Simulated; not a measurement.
# Nb: alloy series

The parent structure is Nb in the bcc (W type) structure (space group Im-3m, No. 229; a = 3.310 Å).

The other end (x = 1) is Y in the bcc (W type) structure (space group Im-3m, No. 229; a hypothetical phase, not in the database extracts checked): 33.00 Å³/atom, gap zero; this end may not be an ambient phase.

Y replaces a fraction x of Nb; each row is one arrangement (x, atoms in the cell, starting space group or random), fully relaxed.

The values are results of PBE (PAW, no spin-orbit coupling), not measurements.

Notes on the quantities. mixing energy: to 0.01 eV only: unlike meshes or grids; against an end that may be hypothetical.

| variant | shortest interatomic distance | mixing energy | density |
|---|---|---|---|
| base | 286.6 pm | – | 8.51 g/cm³ |
| x(Y) = 0.25, 4 atoms, Cmmm | 272.8 pm | +0.22 eV/atom | 7.36 g/cm³ |
| x(Y) = 0.5, 4 atoms, Cmme | 260.7 pm | +0.21 eV/atom | 6.16 g/cm³ |
| x(Y) = 0.5, 2 atoms, Cmmm | (withheld) | (withheld) | 6.48 g/cm³ |
| x(Y) = 0.667, 3 atoms, P-3m1 | 318.9 pm | +0.35 eV/atom | 5.81 g/cm³ |
| x(Y) = 0.75, 4 atoms, Immm | 337.7 pm | +0.20 eV/atom | 5.45 g/cm³ |
| x(Y) = 0.75, 4 atoms, Cmmm | 319.9 pm | +0.16 eV/atom | 5.31 g/cm³ |
| x(Y) = 0.75, 4 atoms, P2/m | 313.5 pm | +0.20 eV/atom | 5.40 g/cm³ |

Problem. What belongs in the blanks?

Solution. 
- x(Y) = 0.5, 2 atoms, Cmmm, shortest interatomic distance: 304.5 pm
- x(Y) = 0.5, 2 atoms, Cmmm, mixing energy: +0.37 eV/atom

Each cell is one ordered arrangement of few atoms, which overstates ordering effects compared with a random alloy. No phonon test of stability was made. The final runs are not spin-polarised. An odd electron count without spin: Y2Nb. Y and Y2Nb have a high density of states at the Fermi level and may be magnetic at this level. Under x(Y) = 0.75, 4 atoms, Immm and x(Y) = 0.75, 4 atoms, P2/m the cell changed shape so far that it is another structure.
